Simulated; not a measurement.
**Convergence study of the k-point mesh at a smearing width of 0.02 eV for Pd (P-3m1, 2 atoms in the cell)**

```yaml
crystal:
  lattice:
    - [2.77532, 0.00000, 0.00000]
    - [-1.38766, 2.40350, 0.00000]
    - [0.00000, 0.00000, 4.61500]
  atoms:
    - { symbol: Pd, position: [0.66667, 0.33333, 0.76083], spin: 1.0 }
    - { symbol: Pd, position: [0.33333, 0.66667, 0.25000], spin: 1.0 }
```
(The spins are starting values, not results.)

Method of the run: LDA (PW92), default PAW files made with PBE (plane waves).

Base settings: basis.ecutwfc = 420 eV; kpoints.mp_grid.grid = 14 14 7; hamiltonian.xc = lda; hamiltonian.pseudopotentials = {kind: paw} (the program's default PAW files); magnetization.spin_polarized = true; scf.occupations.method = fermi_dirac; scf.occupations.width = 0.1 eV.

In this ladder: scf.occupations.width = 0.02 eV.

Only quantities that move along the ladder and can be compared are tabulated.

At this width the smearing has changed the magnetic state: the net moment ends at 0.36 against 0.00 μB/atom in the base run.

The count of work is k-points × plane waves × bands × iterations; it is no time. Core times come from one kind of shared machine, to one figure; runs under 30 s give none.

The cell is a stretched hcp stacking of Pd, not its stable fcc phase, so the moment found here doesn't speak for ordinary Pd. The starting cell comes from a database of computed structures (which also holds hypothetical and non-ambient phases and stackings), without a prior relaxation at this level. Its lattice was rescaled by up to half a per cent. One atom was moved a little off its site on purpose. In the base run (width 0.1 eV) the starting moments vanished and it ended non-magnetic; in this ladder all steps but 8 8 5 keep a net moment. In the base run, with a pressure of about -14 GPa the cell is away from its equilibrium volume at this level. The program's pressure includes its estimate of the finite-basis (Pulay) stress.

Steps (kpoints.mp_grid.grid): 5 5 3; 6 6 3; 7 7 4; 8 8 5; 10 10 6; 12 12 7; 15 15 8; 18 18 10; 22 22 12; 26 26 14; 32 32 17.

Task: What is the coarsest kpoints.mp_grid.grid that holds the net moment within 0.05 μB/atom of the last step, with all finer ones?

Result: 12 12 7, at 0.070 of the last step's count of work; the step before is off by 0.11 μB/atom.

Task: What is the coarsest kpoints.mp_grid.grid that holds the pressure within 0.05 GPa of the last step, with all finer ones?

Result: 12 12 7, at 0.070 of the last step's count of work; the step before is off by 0.09 GPa.

Task: What is the coarsest kpoints.mp_grid.grid that holds the forces within 0.01 eV/Å of the last step, with all finer ones?

Result: 12 12 7, at 0.070 of the last step's count of work; the step before is off by 0.012 eV/Å.

```csv
kpoints.mp_grid.grid,free energy less the last step's (meV/atom),pressure (GPa),largest difference of a force vector from the last step's (eV/Å),net moment (μB/atom),count of work / last,core time / last (rough)
5 5 3,76.23,-11.49,0.008,0.306,0.0075,–
6 6 3,-28.40,-15.34,0.054,0.163,0.013,–
7 7 4,-7.85,-13.75,0.015,0.372,0.015,–
8 8 5,6.66,-14.21,0.036,0.000,0.033,–
10 10 6,-2.54,-14.03,0.012,0.251,0.045,–
12 12 7,-1.97,-13.95,0.001,0.334,0.070,–
15 15 8,-1.89,-13.94,0.003,0.362,0.11,–
18 18 10,-0.63,-13.92,0.003,0.363,0.19,–
22 22 12,-0.03,-13.93,0.003,0.378,0.35,0.4
26 26 14,-0.16,-13.95,0.003,0.349,0.56,0.5
32 32 17,0.00,-13.94,0.000,0.361,1.0,1
```

Keys are those of the program.
